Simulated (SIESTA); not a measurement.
A working SIESTA input for NiSb (P6_3/mmc, 4 atoms in the cell) (DFT, GGA PBEsol, numerical atomic orbitals DZP, PseudoDojo PBEsol standard norm-conserving potentials (rewritten from UPF to PSML)):

```
# files in the folder: Ni.psml Sb.psml (PseudoDojo PBEsol standard)
SystemName  NiSb
SystemLabel NiSb

NumberOfAtoms                4
NumberOfSpecies              2
%block ChemicalSpeciesLabel
  1 28 Ni
  2 51 Sb
%endblock ChemicalSpeciesLabel
LatticeConstant              1.0 Ang
%block LatticeVectors
     3.889194000    0.000000000    0.000000000
    -1.944597000    3.368141000    0.000000000
     0.000000000    0.000000000    5.063493000
%endblock LatticeVectors
AtomicCoordinatesFormat      Ang
%block AtomicCoordinatesAndAtomicSpecies
     0.000000000    0.000000000    0.000000000  1
     0.000000000    0.000000000    2.531746500  1
    -0.000001945    2.245428456    1.265873250  2
     1.944598945    1.122712544    3.797619750  2
%endblock AtomicCoordinatesAndAtomicSpecies

XC.functional                GGA
XC.authors                   PBEsol
PAO.BasisSize                DZP
PAO.EnergyShift              0.01 Ry
MeshCutoff                   350 Ry
%block kgrid.MonkhorstPack
    8   0   0  0.0
    0   8   0  0.0
    0   0   5  0.0
%endblock kgrid.MonkhorstPack
OccupationFunction           FD
ElectronicTemperature        100.0 meV

MaxSCFIterations             150
SCF.Mixer.Method             Broyden
SCF.Mixer.Weight             0.25
SCF.Mixer.History            8
SCF.DM.Tolerance             1.0E-05
Diag.ParallelOverK           true
WriteForces                  true
Charge.Mulliken              end
```

The run converged in 15 iterations: free energy E − TS -14060.1086 eV; Fermi level (on the code's own zero) -3.27 eV; pressure 1.59 GPa. Each of these slips is then made, one at a time:

(1)
```diff
-MaxSCFIterations             150
+MaxSCFIterations             4
```

(2)
```diff
-MaxSCFIterations             150
+MaxSCFIterations             3
+SCF.MustConverge             false
```

Q: What happens in each case?

A: 
(1) An iteration limit that is too low. The run stopped with an error (SCF_NOT_CONV) after 4 iterations, without final forces or pressure.

(2) An iteration limit that is too low, with the stop on failure switched off. The run ended unconverged after 3 iterations but still printed final results, which aren't to be trusted: free energy -14059.889 eV and pressure -0.44 GPa, against 1.59 GPa when converged.

The starting cell comes from a database of computed structures (which also holds hypothetical and non-ambient phases and stackings), without a prior relaxation at this level. Its lattice was rescaled by a random factor within 2.5 % of one. Spin polarisation is off. Values carry the incompleteness of an atom-centred basis.

Left out of this page: 3 runs of the series outside the window shown, repeating another row's setting, or not comparable; 1 run of the series stopped by limits of time or memory.
